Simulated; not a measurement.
Start of a relaxation of fcc Pt (0 0 1) on zinc-blende AlAs (0 0 1) (film strained to the substrate, started from cuts of the bulks and a machine-learned relaxation; slabs Al5As6 and Pt12, which can lie off the formulas), prepared with a machine-learned potential:

```
CELL_PARAMETERS angstrom
      4.05074     0.00000    -0.10687
      0.00000     4.05074     0.02067
      0.88224     1.51584    26.86837
ATOMIC_POSITIONS crystal
  Al 0.88674 0.89808 0.18304
  Al 0.42507 0.42810 0.07578
  Al 0.89984 0.82781 0.39559
  Al 0.38994 0.36554 0.28978
  Al 0.41135 0.25495 0.50215
  As 0.91615 0.42068 0.12998
  As 0.38092 0.94921 0.02580
  As 0.88894 0.34624 0.34290
  As 0.38826 0.88712 0.23629
  As 0.90855 0.13152 0.55098
  As 0.39940 0.77231 0.44795
  Pt 0.40932 0.58388 0.68155
  Pt 0.90921 0.08500 0.68042
  Pt 0.91141 0.61468 0.60711
  Pt 0.40985 0.12064 0.60698
  Pt 0.40296 0.52638 0.82421
  Pt 0.90304 0.02611 0.82454
  Pt 0.90615 0.55528 0.75248
  Pt 0.40717 0.05482 0.75246
  Pt 0.39376 0.47045 0.96972
  Pt 0.88941 0.97047 0.96971
  Pt 0.89829 0.49879 0.89533
  Pt 0.39716 0.99826 0.89635
```

These are PBE (plane waves to 420 eV, PAW) values and carry that method's errors. Scalar-relativistic, without spin–orbit coupling; the runs are not spin-polarised. Its k-point mesh 8×8×1, Fermi–Dirac width 0.05 eV.

Held fixed: cell quantities a, b, gamma; free forces relaxed under 0.04 eV/Å.

Problem. What does it relax into, and how much energy is released?

Solution. The energy falls by 0.166 eV, and the end has space group P1.

```
CELL_PARAMETERS angstrom
      4.05038     0.00011    -0.11976
      0.00077     4.05051     0.04827
      0.80085     1.69816    27.02644
ATOMIC_POSITIONS crystal
  Al 0.90190 0.87014 0.18257
  Al 0.40215 0.42235 0.07731
  Al 0.90183 0.76438 0.39460
  Al 0.40190 0.31740 0.28859
  Al 0.40156 0.21196 0.49986
  As 0.90213 0.39658 0.12951
  As 0.40099 0.94857 0.02501
  As 0.90187 0.29088 0.34157
  As 0.40190 0.84382 0.23557
  As 0.90151 0.18478 0.55227
  As 0.40178 0.73804 0.44753
  Pt 0.40106 0.61945 0.68320
  Pt 0.90106 0.12053 0.68093
  Pt 0.90124 0.65823 0.60554
  Pt 0.40133 0.15589 0.61009
  Pt 0.40104 0.54867 0.82419
  Pt 0.90104 0.04847 0.82447
  Pt 0.90097 0.58343 0.75461
  Pt 0.40096 0.08464 0.75235
  Pt 0.40118 0.47667 0.96869
  Pt 0.90112 0.97551 0.97124
  Pt 0.90122 0.51375 0.89405
  Pt 0.40115 0.01217 0.89734
```
